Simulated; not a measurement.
Start of a relaxation of PtS2 on PtS2 on PtS2 on PtS2 (PtS2 octahedral (1T); facing atoms over hollows or bridges):

```
CELL_PARAMETERS angstrom
      3.54132     0.00000     0.00000
     -1.77066     3.06688     0.00000
      0.00000     0.00000    37.14000
ATOMIC_POSITIONS crystal
  S  0.66667 0.33333 0.24233
  Pt 0.00000 0.00000 0.27544
  S  0.33333 0.66667 0.30856
  S  0.00000 0.00000 0.39203
  Pt 0.33333 0.66667 0.42515
  S  0.66667 0.33333 0.45827
  S  0.33333 0.66667 0.54173
  Pt 0.66667 0.33333 0.57485
  S  0.00000 0.00000 0.60797
  S  0.66667 0.33333 0.69144
  Pt 0.00000 0.00000 0.72456
  S  0.33333 0.66667 0.75767
```

Method: PBE+D3(BJ) (plane waves to 420 eV, PAW). Scalar-relativistic, without spin–orbit coupling. Its k-point mesh 9×9×1, Fermi–Dirac width 0.01 eV. A dipole correction is on.

Held fixed: the whole cell; free forces relaxed under 0.012 eV/Å.

Question: What does it relax into, and how much energy is released?

Answer: The energy falls by 0.038 eV, and the end has space group P-3m1, which the start had and the run cannot lower; the largest move of an atom within the cell is 0.318 Å (S3).

```
CELL_PARAMETERS angstrom
      3.54132     0.00000     0.00000
     -1.77066     3.06688     0.00000
      0.00000     0.00000    37.14000
ATOMIC_POSITIONS crystal
  S  0.66667 0.33333 0.25036
  Pt 0.00000 0.00000 0.28386
  S  0.33333 0.66667 0.31713
  S  0.00000 0.00000 0.39475
  Pt 0.33333 0.66667 0.42807
  S  0.66667 0.33333 0.46137
  S  0.33333 0.66667 0.53863
  Pt 0.66667 0.33333 0.57193
  S  0.00000 0.00000 0.60525
  S  0.66667 0.33333 0.68287
  Pt 0.00000 0.00000 0.71614
  S  0.33333 0.66667 0.74964
```
